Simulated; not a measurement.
The reference is Pt in the fcc (Cu type) structure (space group Fm-3m, No. 225; a = 3.972 Å; relaxed with 0.1 eV smearing). Axes: x, y, z lie along the cube axes.

Level of theory: PBE, no SOC, earlier PAW set.

Modification: the cell is stretched by 5.45 % along y with no lateral relaxation; the atoms relax in the strained cell.

Predict the stress tensor and what it implies for the stiffness.

Stress of the strained cell less that of the base (GPa, compression positive):
```
   -9.6     0.0     0.0
    0.0   -13.9     0.0
    0.0     0.0    -9.6
```

Then −Δσ_ii/ε with ε = 0.0545 gives secant stiffness values (nonlinear terms included at this strain): C22 ≈ 256 GPa, C12 ≈ 175 GPa and C23 ≈ 175 GPa.

As a check, the harmonic strain energy −½ V₀ Δσ:ε is 37 meV/atom; the computed energy rise is 40 meV/atom.

Stability against distortions was not tested. The final runs are not spin-polarised. Pt lies near a magnetic instability that expansion can trigger; it was not tested.
